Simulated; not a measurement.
## A constructed model of the (110) surface of bcc Nb, a pseudomorphic layer of V in the host's stacking (bottom of the slab: a bare face, its two planes held)

Method: PBE (plane waves to 420 eV, PAW).

Model: 7-atom slab, 14.5 Å thick at the start, 14x14x1 mesh, Fermi-Dirac 0.1 eV, dipole correction, 2 atoms held, the rest relaxed; start symmetry kept, larger cells not searched; spin-polarised, ending with about 1.2 μB a cell; orders that need a larger cell were not tried, no spin-orbit, no U. It is one candidate, not shown to be the stable structure of the face.

The work function of the top face is 3.97 eV and the energy released by relaxation is 0.91 eV. The magnetic moment of the cell is 1.18 μB and the cost is roughly 13 core-minutes.
